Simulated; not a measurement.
**A computed series for AgI: thickness series**

Consider AgI in the zinc blende structure (space group F-43m, No. 216; a = 6.6283 Å). Axes: x, y, z lie along the cube axes.

Free-standing slabs (2 atom(s) a layer) normal to [110] with 15 Å of vacuum; in-plane cell held at bulk.

Method: DFT with PBE, PAW potentials and a 420 eV plane-wave cutoff, no spin-orbit coupling.

For the base:

- Band gap = 1.34 eV

Problem. The aim is a band gap between 2.56 eV and 2.84 eV. Which of these changes reaches it?
A) 3 layers
B) 4 layers
C) 1 layer
D) 7 layers

Solution. C, 1 layer. It gives 2.70 eV; 4 layers gives 1.83 eV; 3 layers gives 1.96 eV; 7 layers gives 1.61 eV. Changes not listed may reach it too

With I present, leaving out spin-orbit coupling can change the band edges. Stability against distortions was not tested.
